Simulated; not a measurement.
**Effective masses and thermopower of C (I4_1/amd)**

Input:

```
CELL_PARAMETERS angstrom
      0.00000     1.77919     1.75820
      1.77919     0.00000     1.75820
      1.77919     1.77919     0.00000
ATOMIC_POSITIONS crystal
  C  0.00000 0.00000 0.00000
  C  0.25000 0.25000 0.25000
```

These are PBE, rigid bands (plane waves, PAW, scalar-relativistic) values and carry that method's errors. Condition of this run: uniaxial stress along [001] of 11 GPa (compression positive) (the target of the relaxation). How the cell was made: cell and atoms relaxed with PBEsol, then loaded as said.

```yaml
band_gap: 3.87 eV
electron conductivity mass (300 K, dilute): 0.29 (x), 0.29 (y), 1.61 (z) mₑ
hole conductivity mass (300 K, dilute): 0.37 (x), 0.37 (y), 0.71 (z) mₑ
effective density of states N_c (300 K): 1.9e19 cm⁻³
effective density of states N_v (300 K): 7.0e18 cm⁻³
density_of_states_mass_electrons: 0.83 mₑ
density_of_states_mass_holes: 0.43 mₑ
Seebeck coefficient, n-type 1e19 cm⁻³, 300 K: -273 μV/K
Seebeck coefficient, p-type 1e19 cm⁻³, 300 K: 220 μV/K
best p-type power factor at 300 K for τ = 10 fs (best axis; densities from 1e16 to 1e21 cm⁻³ tried, whether or not they can be reached): 11.5 μW/(cm·K²) at 3e20 cm⁻³
```

Rigid bands; masses and Seebeck coefficients take one relaxation time τ for all states and one kind of carrier; polarons and phonon drag are left out. Spin-orbit coupling is left out. Geometry: cell and atoms relaxed with PBEsol.
